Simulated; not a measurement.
## A computed series for BN: response to strain

Consider BN in the zinc blende structure (space group F-43m, No. 216; a = 3.6247 Å). Axes: x, y, z lie along the cube axes.

Strains are applied to the cell and any free atomic positions relax; under biaxial strain the out-of-plane vector relaxes too.

Method: PBE/PAW, scalar-relativistic without spin-orbit coupling.

| variant | smallest direct gap | band gap | out-of-plane strain |
|---|---|---|---|
| base | 8.79 eV | 4.46 eV | – |
| biaxial strain −1.67 %, plane normal [111], relaxed out of plane | 8.47 eV | 4.44 eV | … |
| biaxial strain −0.83 %, plane normal [111], relaxed out of plane | 8.65 eV | 4.46 eV | +0.13 % |
| biaxial strain −0.42 %, plane normal [111], relaxed out of plane | … | 4.46 eV | +0.07 % |
| biaxial strain +0.42 %, plane normal [111], relaxed out of plane | 8.70 eV | 4.44 eV | -0.07 % |
| biaxial strain +0.83 %, plane normal [111], relaxed out of plane | 8.61 eV | 4.42 eV | -0.13 % |
| biaxial strain +1.25 %, plane normal [111], relaxed out of plane | 8.52 eV | 4.40 eV | -0.20 % |
| biaxial strain +1.67 %, plane normal [111], relaxed out of plane | 8.44 eV | 4.37 eV | -0.26 % |
| biaxial strain +2.08 %, plane normal [111], relaxed out of plane | 8.36 eV | 4.36 eV | -0.33 % |
| biaxial strain +2.50 %, plane normal [111], relaxed out of plane | 8.28 eV | 4.34 eV | -0.39 % |

Q: Fill in the withheld entries from the trend.

A: 
- biaxial strain −1.67 %, plane normal [111], relaxed out of plane, out-of-plane strain: +0.27 %
- biaxial strain −0.42 %, plane normal [111], relaxed out of plane, smallest direct gap: 8.73 eV

Gaps are read on the SCF mesh and a high-symmetry path. Stability against distortions was not tested.
